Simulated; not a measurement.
# Point defect Hf on the Ga site in metastable zinc-blende GaN

Level of theory: PBE, PAW (plane waves to 420 eV). The supercell holds 64 host sites (2×2×2 repeats of the unit cell), with a 2×2×2 shifted k-point sampling for the final energies. Site at the start: the Ga site. Charged cells carry a point-charge image correction with potential alignment at far atoms. Dielectric constants: PBE linear response of the host. Host gap at this level: 1.54 eV. A cell of this size leaves errors of a few tenths of an eV. The semilocal functional narrows the gap, so deep levels can fall outside it. Spin–orbit coupling is left out, which matters for these heavy elements. Each state is the lowest found from its start.

Formation energies E_f are given with the Fermi level at the valence-band maximum. Chemical conditions: Ga-rich (Δμ(Ga) = 0.00 eV, Δμ(Hf) = -2.44 eV, bounded by rock-salt HfN; only phases computed here count, gases as isolated molecules at 0 K); N-rich (Δμ(Ga) = -0.87 eV, Δμ(Hf) = -3.51 eV, bounded by Hf3N4 (I-43d); only phases computed here count, gases as isolated molecules at 0 K). Reference phases: Ga: alpha gallium, Hf: hcp Hf.

```
charge         moment (μB)  largest move off a lattice site (Å)  image correction with alignment (eV)  E_f, Ga-rich (eV)  E_f, N-rich (eV)
------  ------------------  -----------------------------------  ------------------------------------  -----------------  ----------------
+1      not spin-polarised                                 0.08                                  0.55              -0.43             -0.23
0*              fractional                                 0.07                                     –                  –                 –
−1*     not spin-polarised                                 0.07                                     –                  –                 –
```

* At this level the carrier isn't localised at the defect: at charge 0 electrons occupy the conduction band; at charge −1 electrons occupy the conduction band. Such a state is shallow or no state of the defect, and this cell gives it no level.

Flagged in the runs: a doubtful potential alignment.
